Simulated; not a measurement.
We consider BaSiO3 (model structure, from the tetragonal perovskite type, P4mm, No. 99), described by HSE06 (PAW).

The input as run:

Input:
```yaml
crystal:
  lattice:
    - [3.5274420444, 0.0, 0.0]
    - [0.0, 3.5274420444, 0.0]
    - [0.0, 0.0, 4.9639293686]
  atoms:
    - { symbol: Si, position: [0.5, 0.5, 0.4899645739] }
    - { symbol: Ba, position: [0.0, 0.0, -0.0119498612] }
    - { symbol: O, position: [0.5, 0.5, 0.8206421144] }
    - { symbol: O, position: [0.5, 0.0, 0.4036715865] }
    - { symbol: O, position: [0.0, 0.5, 0.4036715865] }
basis:
  ecutwfc: 460
  ecutrho_ratio: 4
  xc_grid: 2
kpoints:
  mp_grid: { grid: [8, 8, 6] }
hamiltonian:
  xc: hse06
  dispersion: none
  pseudopotentials: { kind: paw }
scf:
  occupations: { method: fermi_dirac, width: 0.05 }
  convergence: { dr2_threshold: 0.0000000005 }
output:
  forces: true
  stress: true
  eigenvalues: true
```

From the output:

```
WARN output.stress: scf.exx.energy_threshold = 1e-6 eV is looser than the 5e-8 eV advised for a stress under a hybrid functional (1e-8 eV for each atom of the …
Crystal: 5 atoms, lattice volume = 61.765 Å³
Basis set: ecut = 460 eV, 1401 PW (Γ), exchange–correlation on 50×50×72 points (8 copies of the dense FFT grid, shifted against one another)
Bands: 21, of which v1, the nominal top of the filled ones, is band 16 counted from 1 (15 counted from 0)
Symmetry: 8 space group operations
Space group: P4mm (ITA 99), of the structure as read, at distance tolerance 4.0e-5 Å
k-points: 60 of 384 (time reversal used)
SCF iter   1: F=—  HF=-8293.184234 eV  |F-HF|=—  |Δ(HF+E_count)|=         —  Δρ=3.46e-3  dr2=7.33e-3
SCF iter   2: F=—  HF=-8293.184992 eV  |F-HF|=—  |Δ(HF+E_count)|=   7.58e-4  Δρ=2.50e-3  dr2=2.69e-3
  ...
Crystal: 5 atoms, lattice volume = 61.765 Å³
Initial density: handed on by an earlier stage of this run
Crystal: 5 atoms, lattice volume = 61.765 Å³
SCF iter   6: F=—  HF=-8298.132013 eV  |F-HF|=—  |Δ(HF+E_count)|=   6.12e-9  Δρ=2.03e-6  dr2=2.08e-9
SCF iter   7: F=-8298.132013 eV  HF=-8298.132013 eV  |F-HF|=2.00e-10  |Δ(HF+E_count)|=  5.68e-10  Δρ=8.05e-7  dr2=2.33e-10
SCF 3 converged in 7 iterations: F = -8298.132013 eV  dr2 = 2.33e-10
Free energy (F): -8298.132013 eV
Internal energy: -8298.132013 eV  (E = F + TS)
E sigma→0 (E₀):  -8298.132013 eV
Fermi energy:    11.031250 eV
--- Forces (eV/Å), atoms counted from 1 ---
  atom   1  Si     0.00000000     0.00000000     0.30604395
  atom   2  Ba    -0.00000000     0.00000000    -0.04224200
  atom   3  O      0.00000000     0.00000000    -0.47403039
  atom   4  O      0.00000000     0.00000000     0.10515419
  atom   5  O     -0.00000000     0.00000000     0.10515419
--- Stress (GPa, compression-positive) ---
       -0.133604       0.000000       0.000000
        0.000000      -0.133604       0.000000
       -0.000000       0.000000       0.510594
  P = ⅓ Tr σ = 0.0811 GPa (0.811 kbar)
```

The PAW data were made under PBE.

Note: the cell keeps the symmetry of its start, so it can be a saddle point. Note: cell and atoms aren't relaxed at this level (largest force 0.47 eV/Å).

It cost about 8 core-minutes (a rough figure) of CPU time.

A model structure was made by putting elements into a prototype or built by hand; it is no filed structure, need not be a known phase, and can be a saddle point held by its symmetry.
